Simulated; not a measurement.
**NH3 on the (100) surface of silicon (2x1 dimers with OH on every atom; a constructed slab, bottom: dihydride, held), one in a cell of 60 Å², started at the site 'hollow H-H-O-O over Si at depth 4.9 Å'**

These are HSE06, at the PBE geometry (plane waves to 420 eV, PAW) values and carry that method's errors.

Slab: 52 atoms, 12.6 Å thick at the start with caps and adatoms under the adsorbate (thin: gaps and levels are the slab's own); k 2x2x1, smearing 0.01 eV, dipole-corrected; single point; on the structure that PBE left under its start's symmetry; no spin, no spin-orbit, no U, no dispersion correction. At the end no host atom lies within bonding distance. In PBE this state lies 0.04 eV over the lowest of the starts that converged ('top H #2').

```yaml
adsorption energy against NH3(g) at the same level: -0.52 eV
gap_of_the_slab_on_its_k_mesh: 1.59 eV
highest_filled_level_below_the_top_vacuum_level: 4.39 eV
change_of_the_step_from_the_bottom_to_the_top_vacuum_level_against_the_clean_slab: -0.62 eV
height of the binding atom over the mean of the host atoms within 0.3 Å of the top one: 1.146 Å
nearest_host_atoms_of_the_binding_atom: H at 2.02 Å, H at 2.02 Å, O at 2.98 Å
caution: the clean host was not checked against rearrangement in a larger or rattled cell
note: in the relaxation the adsorbate left its starting site by 0.6 Å
cost: about 50 core-minutes (a rough figure)
```

A negative adsorption energy means that the adsorbate is more stable on the surface than in its reference.
